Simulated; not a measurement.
```
CELL_PARAMETERS angstrom
     -3.42669    -0.11466    -4.78674
      3.16212     0.13935    -4.61933
      3.07376    -5.41595     0.09716
ATOMIC_POSITIONS crystal
  Al 0.89985 0.58361 0.34294
  Sc 0.44421 0.14691 0.34638
  B  0.84680 0.63613 0.86746
  Al 0.43261 0.05435 0.85801
  Sc 0.86716 0.16787 0.16330
  B  0.21046 0.73762 0.10604
  Al 0.87440 0.16382 0.69277
  Al 0.35007 0.64325 0.64520
  N  0.72964 0.35035 0.36541
  N  0.24685 0.85347 0.30141
  N  0.73108 0.45014 0.81031
  N  0.22765 0.85899 0.86548
  N  0.07576 0.54433 0.10302
  N  0.65306 0.95382 0.17885
  N  0.20318 0.40336 0.62962
  N  0.68723 0.93199 0.72382
```

Values marked by level come from PBE (plane waves to 420 eV, PAW); HSE06 (plane waves to 420 eV, PAW). Geometries and values that name no level are of the first. Spin–orbit coupling is left out; PBE gaps are too small against experiment. Its k-point mesh 5×5×4, Fermi–Dirac width 0.01 eV. HSE06 ran on meshes of its own (3×3×3); its edges and gaps are taken over the mesh and over extra points off it, mostly where PBE has its edges.

Problem. Give the composition and order of this alloy cell, and its volume, bond lengths and gap.

Solution. A 16-atom cell of (Al,Sc,B)N started in the wurtzite structure, site fractions Al 0.500, Sc 0.250, B 0.250, short-range order -0.17 in the first shell of the mixed sites (0 is random, a negative value favours unlike neighbours), space group P1 at the end.
The volume per atom comes out as 10.71 Å³ and the Al–N bonds comes out as 1.927 Å on average, from 1.828 to 2.153 (16). The N–Sc bonds is 2.270 Å on average, from 1.981 to 2.907 (11, the longest of them loose contacts rather than bonds, which raise the average) and the B–N bonds is 1.509 Å on average, from 1.471 to 1.546 (6). The check of the structure type is not passed: over a tenth of the atoms count other neighbours than the ideal type within 1.2 times their shortest bond (scaled by covalent radii), so no mixing enthalpy is given. The PBE gap over the mesh and a search of the zone comes out as 2.43 eV and the HSE06 gap (3×3×3 mesh) is 3.71 eV.
